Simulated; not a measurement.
Take MgO in the rock salt structure (space group Fm-3m, No. 225; a = 4.2537 Å) as the base. Axes: x, y, z lie along the cube axes.

Method: plane-wave PAW DFT at the PBE level (unnamed code 420 eV), scalar-relativistic without spin-orbit coupling.

One thing is altered: the cell is stretched by 2.00 % along z with no lateral relaxation, atoms relaxed at fixed cell.

Predict the stress tensor and what it implies for the stiffness.

Stress of the strained cell less that of the base (GPa, compression positive):
```
  -1.73    0.00    0.00
   0.00   -1.73    0.00
   0.00    0.00   -4.71
```

Then −Δσ_ii/ε with ε = 0.0200 gives secant stiffness values (nonlinear terms included at this strain): C33 ≈ 236 GPa, C13 ≈ 86 GPa and C23 ≈ 86 GPa.

No phonon test of stability was made.
